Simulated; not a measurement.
Step by step: energy of one form of GaP over another

This concerns the energy of one form of GaP over another. The value is E(A) − E(B), in meV per atom.

A: GaP (rock salt, Fm-3m), 2 atoms in the cell; this is a structure built by hand that this text hasn't matched to a measured one.
```
CELL_PARAMETERS angstrom
      0.00000     2.58058     2.58058
      2.58058     0.00000     2.58058
      2.58058     2.58058     0.00000
ATOMIC_POSITIONS crystal
  Ga 0.00000 0.00000 0.00000
  P  0.50000 0.50000 0.50000
```

B: GaP (zinc blende, F-43m), 2 atoms in the cell. Conventional cell: a = 5.506 Å, b = 5.506 Å, c = 5.506 Å, α = 90.00°, β = 90.00°, γ = 90.00°.

The program with PAW potentials; structures come from PBE relaxations, nuclei static, no net charge. The program runs with its PAW set soft_1. Other levels take these structures. The lattices are those relaxed with PBE, so at other levels the solids can be strained, which adds to the spread. A dispersion term (D3(BJ), or D4 for r2SCAN) was computed beside these levels and is taken off wherever the name lacks it. Space groups of crystals are read within 0.01 Å. No phonons were computed, so the higher form may be unstable once its symmetry is let go.

Total energies of the cells in eV, at zero smearing width. They compare only within one column; the weights balance every element.

| cell | atoms | weight | PBE | PBE+D3(BJ) |
|---|---|---|---|---|
| A: GaP (rock salt) | 2 | +1 | -4538.74259 | -4539.48866 |
| B: GaP (zinc blende) | 2 | −1 | -4539.56457 | -4540.17720 |

PBE: (-4538.74259) − (-4539.56457) = 0.822 eV; dividing by 2 atoms gives 411 meV/atom.

PBE+D3(BJ): (-4539.48866) − (-4540.17720) = 0.689 eV; dividing by 2 atoms gives 344 meV/atom.

What follows from the PBE value: Against the thermal energy at 300 K, k_BT = 25.9 meV, the difference of 411.0 meV per atom is 16 k_BT. To turn the order at 1000 K, where k_BT = 86.2 meV, the higher one would need 4.8 k_B per atom more entropy.
